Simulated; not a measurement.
**Response to strain in MgSe**

Start from MgSe in the rock salt structure (space group Fm-3m, No. 225).

```xyz
2
Lattice="0.0000 2.6956 2.6956 2.6956 0.0000 2.6956 2.6956 2.6956 0.0000" Properties=species:S:1:pos:R:3 pbc="T T T"
Mg     0.0000     0.0000     0.0000
Se     2.6956     2.6956     2.6956
```

Cartesian axes are those of the cell as printed.

Strains are applied to the cell and any free atomic positions relax.

Level of theory: LDA, no SOC.

Notes on the quantities. energy relative to the base: free energy F.

```tsv
uniaxial strain ε_zz (%)	energy relative to the base (meV/atom)
-3	8.4
-2.5	?
-2	3.6
-1.5	2.0
-1	0.9
-0.5	0.2
0	0.0
```

Q: Fit ΔE = Aε² + Bε³ (ε in %) to the rows shown and predict the withheld row.

A: Least squares on the printed values gives A = 0.843 and B = -0.030 meV/atom (largest residual 0.0 meV/atom); this predicts 5.7 meV/atom, and the run gives 5.7 meV/atom, in agreement.

Stability against distortions was not tested.
